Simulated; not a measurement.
Cubic perovskite CsCdF₃, treated with r²SCAN (plane waves, PAW).

Run with plane-wave cutoff 560 eV, 8×8×8 k mesh, Fermi–Dirac smearing 0.01 eV, scalar-relativistic PAW data made under PBE.

The cell is scaled about its equilibrium volume:

| V (Å³/atom) | P (GPa) | direct gap at Γ (eV) | smallest gap on the k mesh (eV) |
|---|---|---|---|
| 16.863 | 4.69 | 5.785 | 4.283 |
| 17.222 | 2.94 | 5.638 | 4.237 |
| 17.581 | 1.38 | 5.496 | 4.192 |
| 17.940 | 0.00 | 5.359 | 4.147 |
| 18.299 | -1.23 | 5.226 | 4.102 |
| 18.657 | -2.32 | 5.098 | 4.057 |
| 19.016 | -3.29 | 4.974 | 4.011 |

The fundamental gap (4.15 eV at the equilibrium volume, with added k points) lies elsewhere than Γ–Γ.

Note: the relaxation could not lower the start's symmetry, so the cell can be a saddle point above a distorted one.

Spin–orbit coupling is not included.

The program is a quantum-chemistry and plane-wave code.
